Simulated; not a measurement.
A self-consistent single point of NiRh (R3m, 2 atoms in the cell) with the unnamed code.

Method: LDA (PW92), default PAW files made with PBE (plane waves; the unnamed code).

```
CELL_PARAMETERS angstrom
      1.31807     0.76099     4.12404
     -1.31807     0.76099     4.12404
      0.00000    -1.52198     4.12404
ATOMIC_POSITIONS crystal
  Ni 0.00404 0.00404 0.00404
  Rh 0.50000 0.50000 0.50000
```

Reference input (self-consistent single point, DFT, LDA (PW92), plane waves, default PAW files made with PBE): basis.ecutwfc = 420 eV; kpoints.mp_grid.grid = 14 14 14; hamiltonian.xc = lda; hamiltonian.pseudopotentials = {kind: paw} (the program's default PAW files); scf.occupations.method = gaussian; scf.occupations.width = 0.1 eV. This run's input differs from it in these lines:

Unnamed-code input:
```diff
@@ -11,3 +11,3 @@
 kpoints:
-  mp_grid: { grid: [14, 14, 14] }
+  mp_grid: { grid: [11, 11, 11] }
 hamiltonian:
@@ -16,3 +16,3 @@
 scf:
-  occupations: { method: gaussian, width: 0.1 }
+  occupations: { method: tetrahedron }
 output:
```

Log, with long lists cut:

```
SCF iter   1: F=—  HF=-12051.822244 eV  |F-HF|=—  |Δ(HF+E_count)|=         —  Δρ=1.61e-2  dr2=4.65e-2  ethr=1.77e-3  ⟨swp⟩=5.0  Hψ=12914  notcnv=0
all-band conjugate gradients solve this SCF's bands
preconditioner: auto → none
SCF iter   2: F=—  HF=-12051.813622 eV  |F-HF|=—  |Δ(HF+E_count)|=   8.62e-3  Δρ=7.06e-3  dr2=1.74e-2  ethr=1.33e-4  ⟨swp⟩=2.3  Hψ=6195  notcnv=0  defer=23
SCF iter   3: F=—  HF=-12051.875239 eV  |F-HF|=—  |Δ(HF+E_count)|=   6.16e-2  Δρ=7.23e-2  dr2=1.43e0  ethr=4.97e-5  ⟨swp⟩=3.1  Hψ=6440  notcnv=0  defer=23  recentre
   [... lines left out ...]
SCF iter   9: F=—  HF=-12051.811998 eV  |F-HF|=—  |Δ(HF+E_count)|=   9.29e-7  Δρ=2.09e-5  dr2=1.37e-7  ethr=2.86e-10  ⟨swp⟩=4.2  Hψ=11784  notcnv=0
SCF iter  10: F=-12051.811999 eV  HF=-12051.811999 eV  |F-HF|=2.12e-9  |Δ(HF+E_count)|=   5.08e-7  Δρ=3.52e-6  dr2=2.40e-9  ethr=2.86e-10  ⟨swp⟩=3.0  Hψ=12371  notcnv=0
the band table was not solved further: it holds the bands as the self-consistency loop left them (on a frozen-density pass, as that pass's own solve left …
SCF 1 converged in 10 iterations: F = -12051.811999 eV  dr2 = 2.40e-9
Stability not checked (fill_not_monotonic)
Free energy (F): -12051.811999 eV
Internal energy: -12051.811788 eV  (E = F + TS)
E sigma→0 (E₀):  -12051.811999 eV
Entropy (-TS):   -0.000210 eV (-0.105 meV/atom)
Fermi energy:    19.893049 eV
--- Forces (eV/Å), atoms counted from 1 ---
  atom   1  Ni     0.00000000     0.00000002    -0.45300768
  atom   2  Rh     0.00000000    -0.00000002     0.45300743
--- Stress (GPa, compression-positive) ---
      -13.136607       0.000000      -0.000000
        0.000000     -13.136607      -0.000000
       -0.000000      -0.000000     -10.482867
  P = ⅓ Tr σ = -12.2520 GPa (-122.520 kbar)
  The stress holds the Pulay correction. Without it, at fixed plane waves, as pw.x and ABINIT print it: P = -12.3474 GPa
```

The run converged in 10 iterations. Against the reference run the free energy rises by 4.8 meV/atom, nearly all of it because the reference's free energy holds the entropy term of its Gaussian smearing (-TS = -9.5 meV/atom): extrapolated to zero smearing, the two energies almost agree (-12051.8121 eV in the reference, -12051.8120 eV here). With tetrahedron occupations in a metal, forces and stress need not agree exactly with the energy. The pressure goes from -12.12 to -12.25 GPa and the largest force moves little (0.459 to 0.453 eV/Å).

The starting cell comes from a database of computed structures (which also holds hypothetical and non-ambient phases and stackings), without a prior relaxation at this level. Its lattice was rescaled by up to half a per cent. One atom was moved a little off its site on purpose. Spin polarisation is off. With a pressure of about -12 GPa the cell is away from its equilibrium volume at this level. The unnamed code's pressure includes its estimate of the finite-basis (Pulay) stress.
